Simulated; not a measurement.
Seebeck coefficient (μV/K, mean over directions) of n-type MgIn$_{2}$O$_{4}$ (Fd-3m) against carrier density, PBEsol, rigid bands. Computed gap 1.92 eV; densities at which minority carriers matter at this gap, or further valleys turn the trend, are left out. Conductivity mass 0.26 mₑ (harmonic mean over directions), N_c = 3.3e18 cm⁻³ at 300 K.

```csv
electron density,300 K,500 K
1e16 cm⁻³,-712,-779
1e17 cm⁻³,-514,-581
1e18 cm⁻³,-318,-384
3e18 cm⁻³,-228,-291
1e19 cm⁻³,-139,-195
3e19 cm⁻³,-77,[?]
1e20 cm⁻³,[?],[?]
3e20 cm⁻³,-19,-32
1e21 cm⁻³,-10,-17
```

Problem. Some entries are withheld; supply them.

Solution. 
- 3e19 cm⁻³, 500 K: -120
- 1e20 cm⁻³, 300 K: -37
- 1e20 cm⁻³, 500 K: -61

Rigid bands with a gap fixed in temperature, one relaxation time for all states, no polarons or phonon drag, and whether or not such doping can be reached. Spin-orbit coupling is left out.

The computed cell is an ordered normal spinel, with Mg on the tetrahedral and In on the octahedral sites. Real MgIn2O4 is a mainly inverse spinel, with In on the tetrahedral sites and Mg and In mixed on the octahedral ones.
